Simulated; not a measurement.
Worked example: self-consistent single point of SrClF (P4/nmm, 6 atoms in the cell) in the unnamed code

Level of theory: PBEsol, default PAW files made with PBE (plane waves; the unnamed code).

The input file:

Unnamed-code input:
```yaml
# SrClF
crystal:
  lattice:
    - [4.129630, 0.000000, 0.000000]
    - [0.000000, 4.129630, 0.000000]
    - [0.000000, 0.000000, 6.976610]
  atoms:
    - { symbol: Sr, position: [0.000000, 0.500000, 0.799500] }
    - { symbol: Sr, position: [0.500000, 0.000000, 0.200500] }
    - { symbol: Cl, position: [0.500000, 0.000000, 0.644900] }
    - { symbol: Cl, position: [0.000000, 0.500000, 0.355100] }
    - { symbol: F, position: [0.500000, 0.500000, 0.000000] }
    - { symbol: F, position: [0.000000, 0.000000, 0.000000] }
kpoints:
  mp_grid: { grid: [7, 7, 4] }
hamiltonian:
  xc: pbesol
  pseudopotentials: { kind: paw }
scf:
  occupations: { method: fermi_dirac, width: 0.01 }
output:
  forces: true
  eigenvalues: true
  stress: true
```

Output, abridged:

```
WARN basis.ecutwfc = 420 eV, the default
WARN dft: RAYON_NUM_THREADS=1 ignored (pool sized by the plan → 1); use --threads N
Pseudopotentials: kind: paw
Pseudopotential: Sr, paw, valence charge 10
Pseudopotential: Cl, paw, valence charge 7
Pseudopotential: F, paw, valence charge 7
Crystal: 6 atoms, lattice volume = 118.978 Å³
Basis set: ecut = 420 eV, 2327 PW (Γ), exchange–correlation on 60×60×96 points (8 copies of the dense FFT grid, shifted against one another)
Bands: 30, of which v1, the nominal top of the filled ones, is band 24 counted from 1 (23 counted from 0)
Symmetry: 16 space group operations
Space group: P4/nmm (ITA 129), of the structure as read, at distance tolerance 4.9e-5 Å
k-points: 30 of 196
PAW frozen core: Sr, regenerated for the run's functional, and the local potential with it
PAW frozen core: Cl, regenerated for the run's functional, and the local potential with it
PAW frozen core: F, regenerated for the run's functional, and the local potential with it
Initial density: superposition of atomic densities (neutral atoms: chi_scale 0, normalization atom), corrected by the library's trained network
Initial wavefunctions: pseudopotential atomic-orbital guess
Eigensolver: davidson
Functional: x = pbesol(κ = 0.804, μ = 0.12345679012345678), c = pbesol(β = 0.046)
SCF iter   1: F=—  HF=-10721.034492 eV  |F-HF|=—  |Δ(HF+E_count)|=         —  Δρ=9.20e-3  dr2=7.46e-2  ethr=1.77e-3  ⟨swp⟩=10.2  Hψ=5545  notcnv=0
all-band conjugate gradients solve this SCF's bands
preconditioner: auto → Resta (q_TF=auto, 2.345 Å⁻¹)
SCF iter   2: F=—  HF=-10721.012981 eV  |F-HF|=—  |Δ(HF+E_count)|=   2.15e-2  Δρ=2.34e-3  dr2=5.54e-3  ethr=1.55e-4  ⟨swp⟩=2.7  Hψ=1980  notcnv=0  defer=45
SCF iter   3: F=—  HF=-10721.012072 eV  |F-HF|=—  |Δ(HF+E_count)|=   9.09e-4  Δρ=9.18e-4  dr2=1.11e-3  ethr=1.16e-5  ⟨swp⟩=3.0  Hψ=1445  notcnv=0  defer=46
SCF iter   4: F=—  HF=-10721.012055 eV  |F-HF|=—  |Δ(HF+E_count)|=   1.73e-5  Δρ=3.24e-4  dr2=1.19e-4  ethr=2.30e-6  ⟨swp⟩=2.6  Hψ=1322  notcnv=0  defer=46
SCF iter   5: F=—  HF=-10721.012085 eV  |F-HF|=—  |Δ(HF+E_count)|=   3.06e-5  Δρ=4.69e-5  dr2=3.44e-6  ethr=2.48e-7  ⟨swp⟩=2.2  Hψ=1127  notcnv=0  defer=46
SCF iter   6: F=—  HF=-10721.012045 eV  |F-HF|=—  |Δ(HF+E_count)|=   4.01e-5  Δρ=8.32e-6  dr2=6.98e-8  ethr=2.08e-10  ⟨swp⟩=9.8  Hψ=5506  notcnv=0
SCF iter   7: F=-10721.012045 eV  HF=-10721.012045 eV  |F-HF|=3.35e-9  |Δ(HF+E_count)|=   4.02e-8  Δρ=1.58e-6  dr2=3.31e-9  ethr=1.45e-10  ⟨swp⟩=3.0  Hψ=3402  notcnv=0
SCF 1 converged in 7 iterations: F = -10721.012045 eV  dr2 = 3.31e-9
SCF converged after 7 iterations
Free energy (F): -10721.012045 eV
Harris-Foulkes:  -10721.012045 eV  (|F-HF|=3.35e-9)
Internal energy: -10721.012045 eV  (E = F + TS)
E sigma→0 (E₀):  -10721.012045 eV
Fermi energy:    7.310236 eV
--- Per-component energies (eV) ---
  E_band       = -250.527640
  E_kinetic    = 1226.076792
  E_local      = -3091.997544  (includes V_loc(G=0)·N_el)
  E_nonlocal   = 612.036600
  E_hartree    = 992.481838
  E_xc         = -715.022748
  E_vxc        = -771.930881  (∫ρ·V_xc dr)
  E_paw        = -6959.948346  (= ΣΔE_a)
  E_vpaw       = -209.680851  (= ΣTr[D̂ρ^β])
  E_aug_tail   = 0.004273  (compensation charges beyond the density's cutoff)
  E_ewald      = -2785.153354
  E_core_change = 0.510444  (= ΣΔE_core)
  E_smearing   = -0.000000  (= −TS)
  E_closure    = -0.000000  (closes the sum)
  Σ components = -10721.012045   (vs F -10721.012045, Δ=0.00e0)
--- Forces (eV/Å), atoms counted from 1 ---
  atom   1  Sr     0.00000000     0.00000000     0.06751251
  atom   2  Sr    -0.00000000     0.00000000    -0.06751251
  atom   3  Cl     0.00000000     0.00000000    -0.01508739
  atom   4  Cl    -0.00000000     0.00000000     0.01508739
  atom   5  F     -0.00000000     0.00000000     0.00000000
  atom   6  F      0.00000000     0.00000000     0.00000000
  max |Σ_I F_I| component: 1.39e-17 eV/Å
--- Stress (GPa, compression-positive) ---
       -1.647301       0.000000      -0.000000
        0.000000      -1.647301       0.000000
       -0.000000       0.000000      -1.570301
  P = ⅓ Tr σ = -1.6216 GPa (-16.216 kbar)
  The stress holds the Pulay correction. Without it, at fixed plane waves, as pw.x and ABINIT print it: P = -1.8416 GPa
--- Band table (eV; the first three rows and the last of 30) ---
  k-point 0: bands = ["-27.3701", "-27.3249", "-16.3991", "-16.0205", "-9.4583", "-9.4450", "-9.4450", "-9.3452", "-9.3173", "-9.3173", "-7.9789", "-7.8311", "1.5064", "1.6141", "1.6141", "1.9036", "2.6610", "2.6610", "3.0712", "3.4942", "3.4942", [...]
  k-point 1: bands = ["-27.3694", "-27.3256", "-16.3992", "-16.0205", "-9.5532", "-9.4417", "-9.4417", "-9.3207", "-9.3207", "-9.2408", "-7.9901", "-7.8218", "1.4591", "1.6142", "1.6142", "1.9015", "2.6244", "2.6244", "3.2079", "3.5637", "3.5637", [...]
  k-point 2: bands = ["-27.3687", "-27.3263", "-16.3994", "-16.0205", "-9.6064", "-9.4383", "-9.4383", "-9.3242", "-9.3242", "-9.1779", "-8.0013", "-7.8127", "1.4130", "1.6144", "1.6144", "1.8996", "2.5914", "2.5914", "3.4656", "3.6334", "3.6334", [...]
  k-point 29: bands = ["-27.3216", "-27.3195", "-16.3291", "-16.3109", "-9.5765", "-9.4944", "-9.4762", "-9.4368", "-9.2163", "-9.2001", "-7.8714", "-7.8586", "1.2188", "1.3028", "2.1557", "2.1558", "2.6760", "2.7112", "2.8284", "2.8301", "3.7877", [...]
```

The run converged in 7 iterations.

The starting cell comes from a database of computed structures (which also holds hypothetical and non-ambient phases and stackings), without a prior relaxation at this level. The unnamed code's pressure includes its estimate of the finite-basis (Pulay) stress.
